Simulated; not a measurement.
# Response to strain in SiO2

Start from SiO2 (space group P4_12_12, No. 92; a = 4.9803 Å, c = 6.9183 Å). Axes: x, y, z lie along a, b, c of the conventional cell.

Strains are applied to the cell and any free atomic positions relax; under biaxial strain the out-of-plane vector relaxes too.

Level of theory: r2SCAN/PAW, without spin-orbit coupling.

Notes on the quantities. pressure: mean of the normal stresses, compression positive. By symmetry these shears change it only at second order, so the 0.02 GPa at ε_xy = +0.40 % is numerical residue, not a response to the shear.

| change | band gap | hole mass | pressure |
|---|---|---|---|
| base | 6.35 eV | 1.7 mₑ along c, 2.0 mₑ across (at Γ) | 0.00 GPa |
| biaxial strain −3.90 %, plane normal [001], relaxed out of plane | 6.56 eV | 1.9 mₑ out of plane, 2.1 mₑ in plane (at Γ) | 1.88 GPa |
| biaxial strain +1.86 %, plane normal [001], relaxed out of plane | 6.23 eV | 1.6 mₑ out of plane, 1.8 mₑ in plane (at Γ) | -0.66 GPa |
| isotropic strain −4.83 % | ___ | ___ | 3.38 GPa |
| isotropic strain −1.43 % | 6.44 eV | 1.8 mₑ along c, 2.1 mₑ across (at Γ) | 0.74 GPa |
| uniaxial strain ε_xx = −0.51 % | 6.36 eV | 1.7 mₑ along z, 2.0 mₑ across (at Γ) | ___ |
| tensor shear ε_xy = +0.40 % | 6.35 eV | 1.7 mₑ along z, 2.0 mₑ across (at Γ) | 0.02 GPa |
| tensor shear ε_xz = +1.97 % | 6.30 eV | – | -0.05 GPa |

Problem. Some entries are withheld; estimate them.

Solution. 
- isotropic strain −4.83 %, band gap: 6.66 eV
- isotropic strain −4.83 %, hole mass: 2.0 mₑ (at Γ)
- uniaxial strain ε_xx = −0.51 %, pressure: 0.09 GPa

Masses are band curvatures over ±0.01 Å⁻¹ around the edge. Whether these cells are dynamically stable was not tested.
